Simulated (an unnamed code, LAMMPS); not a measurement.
**Ge sphere of 29 atoms, radius 0.50 nm, coherent in Si, 5x5x5 cubic cells at the host's lattice parameter**

Cell 27.35 × 27.35 × 27.35 Å, Si971Ge29, 1000 atoms. Prepared with Tersoff's 1989 multicomponent potential (SiCGe.tersoff) (LAMMPS): minimisation. 

That structure was relaxed on with PBE, support functions at accuracy medium on the grid of 370 eV (unnamed code). Basis: localised support functions (accuracy medium) on a full density matrix. k-points: zone centre alone; occupations: Fermi-Dirac, 0.010 eV; spin polarisation not allowed. No spin-orbit coupling.

**Question.** What does DFT change in the classical structure?

**Answer.** Very little within this cell, which was held fixed in both runs, so that the two methods' lattice parameters aren't compared: over 3 steps, atoms move by 0.005 Å root mean square, 0.02 Å at most.
```tsv
quantity	classical minimum	after DFT steps
4-fold atoms (%)	100.0	100.0
spread of bond angles (°)	0.5	0.5
```
